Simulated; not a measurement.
Here is the system, a hypothetical layered SiO2 crystal (CdI2-type, silicon six-fold coordinated):

```xyz
3
Lattice="2.6701 0.0000 0.0000 -1.3351 2.3124 0.0000 0.0000 0.0000 4.5090" Properties=species:S:1:pos:R:3 pbc="T T T"
O      1.3351     0.7708     1.3429
Si     0.0000     0.0000     2.2545
O      0.0000     1.5416     3.1660
```

No spin polarisation.

Calculations: PBEsol-D3(BJ) (PAW; 420 eV plane waves; no spin-orbit coupling). k-mesh 14×14×7 (Γ-centred); smearing 0.05 eV (Fermi–Dirac).

Predict the gap character and band gap.


- Gap character (in this cell's own zone, which can be folded): indirect, K–Γ (67 % along) → Γ; the highest valence level sampled on Γ–M lies only about 0.001 eV lower, so the direction of the valence maximum is nearly a tie
- Band gap: 6.28 eV

Relaxations keep the symmetry of their start, so a distortion to a lower symmetry or another phase is not found.
